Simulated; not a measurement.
Starting structure for a constructed model of the (100) surface of fcc Al, a layer of V in place of the second plane (bottom of the slab: a bare face, its two planes held).

```
CELL_PARAMETERS angstrom
      2.85810     0.00000     0.00000
      0.00000     2.85810     0.00000
      0.00000     0.00000    26.50000
ATOMIC_POSITIONS crystal
  Al 0.50000 0.50000 0.30210
  Al 0.00000 0.00000 0.37836
  Al 0.50000 0.50000 0.45462
  Al 0.00000 0.00000 0.53089
  V  0.50000 0.50000 0.61440
  Al 0.00000 0.00000 0.69790
```

These are PBE (plane waves to 420 eV, PAW) values and carry that method's errors.

Model: 6-atom slab, 10.5 Å thick at the start (thin: gaps and levels are the slab's own), 13x13x1 mesh, Fermi-Dirac 0.1 eV, dipole correction, 2 atoms held, the rest relaxed; symmetry of the start imposed; spin-polarised, no spin-orbit, no U. Held atoms (counted from 1): 1, 2.

**Question.** Which atoms move most when this structure relaxes, how far, and what energy is gained?

**Answer.** the energy falls by 0.53 eV. The run ends with a moment of 0.0 μB a cell. It is one candidate, not shown to be the stable structure of the face. Moves over a fifth of the largest (Å, atoms counted from 1):

```json
[
 {"atom": "Al6", "Δx": "0.00", "Δy": "0.00", "Δz": "-0.61"},
 {"atom": "Al4", "Δx": "0.00", "Δy": "0.00", "Δz": "0.22"},
 {"atom": "V5", "Δx": "0.00", "Δy": "0.00", "Δz": "-0.14"}
]
```

Path of the relaxation:

```json
[
 {"step": "1", "E − E_final (eV)": "0.527", "largest force component (eV/Å)": "1.158"},
 {"step": "2", "E − E_final (eV)": "0.189", "largest force component (eV/Å)": "0.805"},
 {"step": "3", "E − E_final (eV)": "0.029", "largest force component (eV/Å)": "0.281"},
 {"step": "4", "E − E_final (eV)": "0.001", "largest force component (eV/Å)": "0.063"},
 {"step": "5", "E − E_final (eV)": "0.000", "largest force component (eV/Å)": "0.009"}
]
```
